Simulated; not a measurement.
Take SiC in the zinc blende structure (space group F-43m, No. 216; a = 4.380 Å) as the base. Axes: x, y, z lie along the cube axes.

(Cell as relaxed with PBE.)

Levels (PAW, earlier PAW set): PBE (420 eV, without spin-orbit coupling); r2SCAN (500 eV, no spin-orbit coupling).

Each level relaxes its own structure.

| base | PBE | r2SCAN |
|---|---|---|
| volume per atom | 10.50 Å³ | 10.34 Å³ |
| lattice parameter a | 438.0 pm | 435.7 pm |
| band gap | 1.37 eV | 1.71 eV |

The change: biaxial strain +3.07 %, plane normal [001], relaxed out of plane (Cartesian); in-plane vectors clamped, the third vector and the atoms free.

```json
[
 {"quantity": "valence-band top at Γ (three highest levels, from the VBM)", "PBE": "0.00, -0.32, -0.32 eV", "r2SCAN": "…"},
 {"quantity": "electron mass", "PBE": "0.64 mₑ along k, 0.25 mₑ across (at X)", "r2SCAN": "…"},
 {"quantity": "ratio −ε⊥/ε∥", "PBE": "0.69", "r2SCAN": "…"}
]
```

What does r2SCAN give?


- valence-band top at Γ (three highest levels, from the VBM), r2SCAN: 0.00, -0.33, -0.33 eV
- electron mass, r2SCAN: 0.60 mₑ along k, 0.24 mₑ across (at X)
- ratio −ε⊥/ε∥, r2SCAN: 0.67

The two differ in detail. Neither level is exact; r2SCAN is the comparison here, not a measurement.

Masses are band curvatures over ±0.01 Å⁻¹ around the edge. Along k means along the line from Γ to the band edge. Stability against distortions was not tested.
